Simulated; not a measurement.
An input (PBE, without spin-orbit coupling):

Input:
```yaml
crystal:
  lattice:
    - [3.9598171708, 0, 0]
    - [1.9799085854, 3.4293022643, 0]
    - [1.9799085854, -1.1431007548, 3.1535164273]
  atoms:
    - { symbol: Mg, position: [0, 0, 0] }
    - { symbol: Se, position: [0, 0.5, 0.5] }
basis: { ecutwfc: 420, ecutrho_ratio: 4, xc_grid: 2, fft_grid_basis: typed }
kpoints: { mp_grid: { grid: [10, 10, 10] } }
hamiltonian:
  xc: pbe
  dispersion: none
  pseudopotentials: { kind: paw }
scf: { occupations: { method: fermi_dirac, width: 0.05 } }
relax: { f_tol: 0.005, max_steps: 50, cell: { stress_tol: 0.01, fix: [a, b, gamma] } }
output: { forces: true, stress: true }
checkpoint: { write: state.ck, write_every: 1000 }
```

Problem. Which symmetry and how many k-points will the program report, and about how many plane waves at Γ?

Solution. Space group R-3m (ITA 166) with 12 operations, k-points 116 of 1000, and 869 plane waves at Γ.

Problem. And the final pressure?

Solution. -1.37 GPa (compression positive).

The cells carry an imposed strain or load. No phonon test of stability was made. The cell was made from MgSe in the rock salt structure (space group Fm-3m, No. 225) by this change: biaxial strain +1.67 %, plane normal [111], relaxed out of plane.
